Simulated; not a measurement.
Pt on the 1x1 (110) surface of bcc Mo, one in a 2x2 cell, energies for each (28.3 Å²). Energies are against an atom of fcc Pt, without zero-point or thermal terms; each row is named by its start. No converged result for: 2 more starts.

All values below come from PBE (plane waves to 420 eV, PAW).

Slab: 17 atoms, 6.5 Å thick at the start under the adsorbate (thin: gaps and levels are the slab's own); k 6x6x1, smearing 0.1 eV, dipole-corrected; 8 atoms held, the rest relaxed; each run with such symmetry as its start has; spin-polarised, no spin-orbit, no U, no dispersion correction.

A negative adsorption energy means that the adsorbate is more stable on the surface than in its reference. Heights count from the host atoms within 0.3 Å of the top one.

| starting site | E_ads (eV) | height (Å) | nearest host atom (Å) | bonded to | Δ work function (eV) | lateral drift (Å) | moment (μB) |
|---|---|---|---|---|---|---|---|
| bridge Mo-Mo (span 2.7 Å) | -0.16 | 2.00 | Mo 2.49 | 2 Mo (next 2 at 3.28 Å) | -0.18 | 0.0 | 0.0 |
| bridge Mo-Mo (span 3.2 Å) | -0.73 | 1.86 | Mo 2.52 | 4 Mo (2 of them at 2.92 Å) | -0.40 | 0.0 | 0.0 |
